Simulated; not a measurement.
The reference is Si in the diamond structure (space group Fd-3m, No. 227; a = 5.434 Å).

The other end (x = 1) is Ge in the diamond structure (space group Fd-3m, No. 227): 22.86 Å³/atom, gap zero.

The values are results of PBEsol, no SOC, not measurements.

Before the change:

- Band gap = 0.47 eV
- Shortest interatomic distance = 2.353 Å

Perturbation: Ge replaces 62.5 % of the Si, ordered in a cell of 8 atoms (starting symmetry Cm) and fully relaxed.

Tabulated Pauling electronegativity and covalent radius: Si 1.90, 1.11 Å; Ge 2.01, 1.20 Å.

Starting cell:

```
CELL_PARAMETERS angstrom
      0.00000     2.79386     2.79386
     -2.79386     2.79386    -5.58771
     -5.58771    -2.79386     2.79386
ATOMIC_POSITIONS crystal
  Si 0.87500 0.75000 0.62500
  Ge 0.12500 0.25000 0.37500
  Ge 0.37500 0.75000 0.12500
  Ge 0.62500 0.25000 0.87500
  Si 0.31250 0.62500 0.43750
  Si 0.56250 0.12500 0.18750
  Ge 0.81250 0.62500 0.93750
  Ge 0.06250 0.12500 0.68750
```

Estimate the effect on the gap character, band gap and shortest interatomic distance.

The gap character (in this cell's own zone, which can be folded) is indirect, Γ → Y₂; the band gap drops by 0.055 eV to 0.41 eV; the shortest interatomic distance increases by 0.022 Å, from 2.353 Å to 2.375 Å.

These are small ordered cells, not random alloys; other orderings at the same x differ. Whether these cells are dynamically stable was not tested. A zero or small gap of Ge can be the functional's error rather than a property of the material. k-point labels follow each cell's own Brillouin zone.
